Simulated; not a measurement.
Cost and result by functional for the adsorption energy of N on the 1x1 (111) surface of ScAl3 (cut with top plane 3 Al + Sc), one in a 1x1 cell, started at the site 'hollow Al-Al-Sc over Al at depth 2.5 Å', in the program (plane waves, PAW). Single points on the PBE structure, on one kind of machine; costs are rough ratios of the slab run's core time (references not counted) to the cheapest single point. r2SCAN's cost holds its higher cutoff (500 against 420 eV). Differences are taken against r2SCAN for comparison alone: no measured value is at hand, so the table doesn't rank accuracy.

Host crystal: ScAl3, a metal or without a clear band gap (PBE).

Set-up: 17 atoms, 7.4 Å thick at the start under the adsorbate (thin: gaps and levels are the slab's own); mesh 6x6x1; 0.1 eV smearing; dipole correction on; 8 atoms held, the rest relaxed; symmetry of the start imposed; no spin, no spin-orbit, no U, no dispersion correction. At the end it is bonded to 2 Al + Sc. In PBE it is, or lies within 0.03 eV of, the lowest of the starts that converged. These notes are the PBE run's. Adsorption energies are against ½ N2(g). A negative adsorption energy means that the adsorbate is more stable on the surface than in its reference.

| functional | relative cost | adsorption energy (eV) | less r2SCAN (eV) |
|---|---|---|---|
| RPBE | 1 | -0.81 | 0.49 |
| r2SCAN | 2 | -1.30 | 0.00 |
| PBE (the relaxed run's value) | – | -1.06 | 0.24 |

The values span 0.49 eV, while the single points' costs differ by a factor of roughly 2. Differences are of unrounded values.

The program is a quantum-chemistry and plane-wave code.
